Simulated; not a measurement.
A computed series for KTaO3: response to strain

Start from KTaO3 in the cubic perovskite structure (space group Pm-3m, No. 221; a = 3.985 Å). Axes: x, y, z lie along the cube axes.

Strains are applied to the cell and the out-of-plane vector relaxes. The strained cells keep the symmetry P4/mmm, which holds every atom at its centrosymmetric site, so polar (ferroelectric) displacements and octahedral tilts are excluded.

The values are results of PBEsol (plane waves to 420 eV, PAW, scalar-relativistic without spin-orbit coupling), not measurements.

Notes on the quantities. energy relative to the base: free energy F.

| biaxial strain, plane normal [001], relaxed out of plane (%) | energy relative to the base (meV/atom) |
|---|---|
| -3 | 39.9 |
| -2.4 | ? |
| -1.2 | 6.0 |
| -0.6 | 1.5 |
| 0 | 0.0 |

Q: Fit ΔE = Aε² + Bε³ (ε in %) to the rows shown and predict the withheld row.

A: Least squares on the printed values gives A = 4.00 and B = -0.14 meV/atom (largest residual 0.0 meV/atom); this predicts 25.0 meV/atom, and the run gives 25.0 meV/atom, in agreement.

Whether these cells are dynamically stable was not tested.

The program is a quantum-chemistry and plane-wave code.
